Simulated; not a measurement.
PbI2 (R-3m), r2SCAN+D4 with spin-orbit coupling, rigid bands. Band gap 1.83 eV, N_c = 1.81e19 cm⁻³ and N_v = 2.47e19 cm⁻³ at 300 K, conductivity masses along y (a = (2.30, 1.33, 7.17) Å; b = (-2.30, 1.33, 7.17) Å; c = (0.00, -2.65, 7.17) Å) of 0.332 mₑ (electrons) and 1.17 mₑ (holes). Take k_BT = 0.02585 eV.

Question: What thermal injection velocity √(2k_BT/πm) limits a ballistic channel along the direction named?

Answer: 9.34e6 cm/s for electrons and 4.97e6 cm/s for holes, a ratio of √(m_h/m_e) = 1.88, for dilute carriers.

Question: A film of it is 2 nm thick, with its normal along the direction named. Estimate the confinement energies in an infinite well.

Answer: ħ²π²/(2m t²) = 0.376 eV·nm²/(m/mₑ × t²) gives 283 meV for electrons and 80.3 meV for holes, so the gap would widen to about 2.19 eV. Finite barriers and nonparabolic bands lower this, and with several valleys or bands the heaviest mass along the normal sets the lowest level, not this average.

Question: What built-in voltage has an abrupt junction with N_A = 1e17 and N_D = 1e17 cm⁻³, all dopants ionised?

Answer: V_bi = E_g/e − (k_BT/e) ln(N_c N_v/(N_A N_D)) = 1.83 − 0.02585 × 10.71 = 1.55 V, for the computed gap.

Rigid bands with the computed gap; masses take one relaxation time for all states. Geometry: cell and atoms relaxed with r2SCAN+D4.

Formula and space group known from diffraction (Crystallography Open Database), not checked to be the room-temperature form: PbI2 (R-3m).
